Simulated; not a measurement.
## SrTiO3, response to strain

The parent structure is SrTiO₃ in the cubic perovskite structure (space group Pm-3m, No. 221; a = 3.854 Å).

Strains are applied to the cell and any free atomic positions relax.

Calculations: Kohn–Sham DFT with the LDA functional, run with PAW and 420 eV plane waves, no spin-orbit coupling.

```json
[
 {"case": "base", "width of the top valence band": "1.07 eV", "shortest interatomic distance": "3.642 bohr"},
 {"case": "isotropic strain +0.60 %", "width of the top valence band": "1.06 eV", "shortest interatomic distance": "3.664 bohr"},
 {"case": "isotropic strain +1.20 %", "width of the top valence band": "1.04 eV", "shortest interatomic distance": "3.685 bohr"},
 {"case": "isotropic strain +1.80 %", "width of the top valence band": "[?]", "shortest interatomic distance": "3.707 bohr"},
 {"case": "isotropic strain +2.40 %", "width of the top valence band": "1.02 eV", "shortest interatomic distance": "3.729 bohr"},
 {"case": "isotropic strain +3.00 %", "width of the top valence band": "1.02 eV", "shortest interatomic distance": "3.751 bohr"}
]
```

Question: What belongs in the blanks?

Answer: 
- isotropic strain +1.80 %, width of the top valence band: 1.03 eV

The levels and masses belong to the bands next to the band gap. No phonon test of stability was made. The final runs are not spin-polarised. Many cubic perovskites are stable only at high temperature; tilts and polar distortions were not tested.
